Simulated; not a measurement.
A computed series for AlRu: response to strain

Take AlRu in the CsCl type structure (space group Pm-3m, No. 221; a = 2.983 Å; relaxed with 0.1 eV smearing) as the base.

Strains are applied to the cell and any free atomic positions relax.

The values are results of r2SCAN (PAW; 500 eV plane waves; no SOC), not measurements.

Candidates:
(a) isotropic strain +2.00 %
(b) isotropic strain +3.00 %
(c) isotropic strain +0.50 %
(d) isotropic strain +1.50 %
(e) isotropic strain +1.00 %

Notes on the quantities. energy relative to the base: free energy F.

**Question.** Order them by energy relative to the base, lowest first, and estimate each energy in meV/atom.

**Answer.** (c) isotropic strain +0.50 % (+2.0 meV/atom), (e) isotropic strain +1.00 % (+7.9 meV/atom), (d) isotropic strain +1.50 % (+18 meV/atom), (a) isotropic strain +2.00 % (+31 meV/atom), (b) isotropic strain +3.00 % (+67 meV/atom)

No phonon test of stability was made. The final runs are not spin-polarised.
